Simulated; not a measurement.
Consider SiC in the wurtzite structure (space group P6_3mc, No. 186; a = 3.076 Å, c = 5.048 Å). Axes: x lies along a and z along c of the hexagonal cell.

The change: tensile biaxial strain of 0.85 % in the plane normal to [001], as in epitaxy on a mismatched substrate; the out-of-plane cell vector and the atoms relax.

Levels (PAW, earlier PAW set): PBEsol (420 eV, without spin-orbit coupling); r2SCAN (500 eV, without spin-orbit coupling).

The geometry is relaxed with PBEsol.

| Property | Result |
|---|---|
| PBEsol smallest direct gap | 3.75 eV |
| PBEsol width of the top valence band | 3.82 eV |
| PBEsol lowest conduction level above the VBM at special points | K 2.23 eV; M 2.58 eV; L 3.20 eV; Γ 4.47 eV |

Task: How does going to r2SCAN change the smallest direct gap, width of the top valence band and lowest conduction level above the VBM at special points?

Result: The smallest direct gap goes up by 0.60 eV, from 3.75 eV to 4.35 eV; the width of the top valence band increases by 0.11 eV (3.82 eV → 3.93 eV); the lowest conduction level above the VBM at special points changes from K 2.23 eV; M 2.58 eV; L 3.20 eV; Γ 4.47 eV to K 2.75 eV; M 3.13 eV; L 3.73 eV; Γ 5.07 eV.

Single points use the geometry relaxed with PBEsol. No phonon test of stability was made.
